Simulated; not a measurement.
The parent structure is KBr in the rock salt structure (space group Fm-3m, No. 225; a = 6.705 Å). Axes: x, y, z lie along the cube axes.

It is then changed as follows: tensor shear ε_xy = +1.43 % (engineering shear γ = 0.0286), atoms relaxed at fixed cell.

Calculations: PBE, PAW, 420 eV (scalar-relativistic without spin-orbit coupling).

Give the band edges at the high-symmetry points of the new zone, measured from its valence-band maximum.


```json
[
 {"point": "Γ", "valence edge (eV)": "0.00", "conduction edge (eV)": "4.28"},
 {"point": "X", "valence edge (eV)": "-0.26", "conduction edge (eV)": "5.88"},
 {"point": "F₂", "valence edge (eV)": "-0.38", "conduction edge (eV)": "6.59"},
 {"point": "Σ₀", "valence edge (eV)": "-0.38", "conduction edge (eV)": "6.59"},
 {"point": "Y₀", "valence edge (eV)": "-0.29", "conduction edge (eV)": "6.50"},
 {"point": "U₀", "valence edge (eV)": "-0.29", "conduction edge (eV)": "6.50"},
 {"point": "R", "valence edge (eV)": "-0.33", "conduction edge (eV)": "6.45"},
 {"point": "W", "valence edge (eV)": "-0.52", "conduction edge (eV)": "7.29"},
 {"point": "S", "valence edge (eV)": "-0.29", "conduction edge (eV)": "6.46"},
 {"point": "T", "valence edge (eV)": "-0.30", "conduction edge (eV)": "5.88"}
]
```

The gap is 4.28 eV, direct at Γ.

The cells carry an imposed strain or load. Whether these cells are dynamically stable was not tested. k-point labels follow each cell's own Brillouin zone.
